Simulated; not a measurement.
# Worked sum: energy change on adding O to slab B from O2 (gas)

We look at the energy change on adding O to slab B from O2 (gas). Reaction: cell B + 1/2 O2 (gas) → cell A. Negative: the products are lower in energy.

A: a slab of TiN (rock salt, Fm-3m) cut along (100), 65 atoms, square cell of 8.49 Å (72.1 Å²), symmetry P4mm within 0.02 Å, 8.6 Å thick under 16 Å of vacuum, in-plane vectors held at the crystal's; planes from bottom to top: Ti8N8 × 3 | Ti7N8 | Ti | O, its two faces unlike (dipole correction applied); added, foreign or displaced atoms, above the top plane: O bound to 1 Ti at 1.64 Å; partly filled levels (a metallic host or states in the gap) with PBE; against B it holds O more, on a cell with 16 atoms a plane. Spin state of A with PBE: run without spin.

B: a slab of TiN (rock salt, Fm-3m) cut along (100), 64 atoms, square cell of 8.49 Å (72.1 Å²), symmetry P4/nmm within 0.02 Å, 6.4 Å thick under 16 Å of vacuum, in-plane vectors held at the crystal's; planes from bottom to top: Ti8N8 × 4; all atoms within 0.5 Å of the crystal's sites, so no reconstruction; partly filled levels (a metallic host or states in the gap) with PBE; spin state with PBE: run without spin.

Setting: static, neutral cells (PAW) whose structures rest at the PBE level. The program runs with its default PAW set. Other levels take these structures. The lattices are those relaxed with PBE, so at other levels the solids can be strained, which adds to the spread. Larger cells are relaxed from a start prepared with the learned potential CHGNet, on a coarser mesh till forces fall under 0.03 eV/Å, which some starts already meet. A dispersion term (D3(BJ), or D4 for r2SCAN) was computed beside these levels and is taken off wherever the name lacks it. Cell A has symmetry P4mm within 0.02 Å and got no random move, so less symmetric positions, which may lie lower, weren't tried.

Total energies of the cells in eV, at zero smearing width. They compare only within one column; the weights balance every element.

```
cell                     atoms  weight           PBE           LDA
-----------------------  -----  ------  ------------  ------------
A: TiN(100) slab with O     65      +1  -92943.66794  -91039.71364
B: TiN(100) slab            64      −1  -92375.67653  -90484.46848
O2 (gas)                     2    −1/2   -1129.93688   -1104.69203
```

PBE: (-92943.66794) − (-92375.67653) − 1/2 × (-1129.93688) = -3.023 eV.

LDA: (-91039.71364) − (-90484.46848) − 1/2 × (-1104.69203) = -2.899 eV.

What follows from the PBE value: Per mole of the reaction as written, -3.023 eV × 96.485 = -291.7 kJ.
